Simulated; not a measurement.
The starting structures come from a database of crystals and need not be the phases stable at ambient conditions.

 Where the default PAW files enter, the runs use the earlier of the program's two default sets.

Evanescent states of NaLi₃(H₂N)₄ (I-4, not sure to be the ambient phase, 16 atoms a cell, 9.6 Å³ an atom, -2 GPa at this level) along the normal of (110)

These are r2SCAN (plane waves, PAW) values and carry that method's errors.

No gap correction and no spin-orbit coupling.

Energies count from the valence-band top; κ is the least over a 6×6 mesh across the current.

| E (eV) | κ (1/Å) | where |
|---|---|---|
| 0.07 | 0.160 | off Γ |
| 0.23 | 0.255 | off Γ |
| 0.38 | 0.293 | Γ |
| 0.53 | 0.318 | Γ |
| 0.68 | 0.336 | Γ |
| 0.82 | ___ | Γ |
| 0.97 | ___ | Γ |
| 1.12 | ___ | Γ |
| 1.27 | ___ | Γ |
| 1.43 | ___ | Γ |
| 1.57 | ___ | Γ |
| 1.73 | ___ | Γ |
| 1.88 | ___ | Γ |
| 2.02 | ___ | Γ |
| 2.17 | ___ | Γ |
| 2.33 | 0.290 | Γ |
| 2.48 | 0.263 | Γ |
| 2.62 | 0.229 | Γ |
| 2.77 | 0.184 | Γ |
| 2.92 | 0.116 | Γ |

Complete the blanks.


- 0.82, κ (1/Å): 0.349
- 0.97, κ (1/Å): 0.358
- 1.12, κ (1/Å): 0.364
- 1.27, κ (1/Å): 0.366
- 1.43, κ (1/Å): 0.365
- 1.57, κ (1/Å): 0.361
- 1.73, κ (1/Å): 0.354
- 1.88, κ (1/Å): 0.343
- 2.02, κ (1/Å): 0.329
- 2.17, κ (1/Å): 0.312
